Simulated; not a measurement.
Response to strain in Cs

The reference is Cs in the bcc (W type) structure (space group Im-3m, No. 229; a = 6.007 Å; relaxed with 0.1 eV smearing).

Strains are applied to the cell and any free atomic positions relax.

Calculations: Kohn–Sham DFT with the PBEsol functional, run with PAW and 420 eV plane waves, no SOC.

Notes on the quantities. energy relative to the base: free energy F.

```csv
variant,energy relative to the base,pressure,volume per atom
base,0 meV/atom,0.0 GPa,108.39 Å³
isotropic strain −3.00 %,[?],0.2 GPa,98.92 Å³
isotropic strain −2.50 %,+4.2 meV/atom,0.2 GPa,100.46 Å³
isotropic strain −2.00 %,+2.7 meV/atom,0.1 GPa,102.01 Å³
isotropic strain −1.50 %,+1.5 meV/atom,0.1 GPa,103.58 Å³
isotropic strain −1.00 %,+0.7 meV/atom,0.1 GPa,105.17 Å³
isotropic strain −0.50 %,+0.2 meV/atom,0.0 GPa,106.77 Å³
isotropic strain +0.50 %,+0.1 meV/atom,0.0 GPa,110.02 Å³
isotropic strain +2.50 %,+3.6 meV/atom,-0.1 GPa,116.72 Å³
isotropic strain +3.00 %,+5.2 meV/atom,-0.2 GPa,118.44 Å³
```

Q: Complete the table.

A: 
- isotropic strain −3.00 %, energy relative to the base: +6.1 meV/atom

Whether these cells are dynamically stable was not tested. The final runs are not spin-polarised.
